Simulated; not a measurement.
## MgS: response to strain

Base system: MgS in the rock salt structure (space group Fm-3m, No. 225; a = 5.129 Å). Axes: x, y, z lie along the cube axes.

Strains are applied to the cell and any free atomic positions relax.

Calculations: LDA, no spin-orbit coupling.

Candidates:
(a) tensor shear ε_xy = +0.86 %
(b) tensor shear ε_xy = +0.29 %
(c) tensor shear ε_xy = +0.57 %

Base values:

```
Quantity   Result
--------  -------
Band gap  2.65 eV
```

Q: Order them by band gap, lowest first.

A: (a) tensor shear ε_xy = +0.86 % (2.55 eV), (c) tensor shear ε_xy = +0.57 % (2.59 eV), (b) tensor shear ε_xy = +0.29 % (2.62 eV)

Stability against distortions was not tested.
